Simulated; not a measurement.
Take C in the diamond structure (space group Fd-3m, No. 227) as the base.

```yaml
crystal:
  lattice:
    - [0.00000, 1.78579, 1.78579]
    - [1.78579, 0.00000, 1.78579]
    - [1.78579, 1.78579, 0.00000]
  atoms:
    - { symbol: C, position: [0.00000, 0.00000, 0.00000] }
    - { symbol: C, position: [0.25000, 0.25000, 0.25000] }
```

Cartesian axes are those of the cell as printed.

All numbers come from Kohn–Sham DFT with the PBE functional, run with PAW and 420 eV plane waves, no SOC.

Strains are applied to the cell and any free atomic positions relax; under biaxial strain the out-of-plane vector relaxes too.

One change was made to it. Results:

The energy increases by 7.1 meV/atom; the pressure (mean of the normal stresses, compression positive) goes from zero to 10.87 GPa.

Task: Which change produced these results?
(A) biaxial strain +0.83 %, plane normal [111], relaxed out of plane
(B) biaxial strain +0.42 %, plane normal [111], relaxed out of plane
(C) biaxial strain −1.25 %, plane normal [111], relaxed out of plane
(D) biaxial strain −1.67 %, plane normal [111], relaxed out of plane
(E) biaxial strain −0.83 %, plane normal [111], relaxed out of plane

Result: C, biaxial strain −1.25 %, plane normal [111], relaxed out of plane. For comparison, the energy relative to the base in the other runs: biaxial strain +0.83 %, plane normal [111], relaxed out of plane gives +3.0 meV/atom; biaxial strain −0.83 %, plane normal [111], relaxed out of plane gives +3.1 meV/atom; biaxial strain −1.67 %, plane normal [111], relaxed out of plane gives +13 meV/atom; biaxial strain +0.42 %, plane normal [111], relaxed out of plane gives +0.8 meV/atom.

Whether these cells are dynamically stable was not tested.
